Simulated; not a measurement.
# Energy of CsCl-type LiBr (model structure) less that of rock-salt LiBr, by level of theory

No measured value is used here.

Task: Put these levels in order of the energy of CsCl-type LiBr (model structure) less that of rock-salt LiBr that they give for LiBr, smallest first: HSE06, LDA, PBEsol.

Result: PBEsol (261 meV/atom), LDA (276 meV/atom), HSE06 (290 meV/atom)

Each level is taken at its own relaxed cell. The program's density-functional and Hartree–Fock values are scalar-relativistic unless marked +SOC, with PAW data made under PBE.

A model structure was made by putting elements into a prototype or built by hand; it is no filed structure, need not be a known phase, and can be a saddle point held by its symmetry.
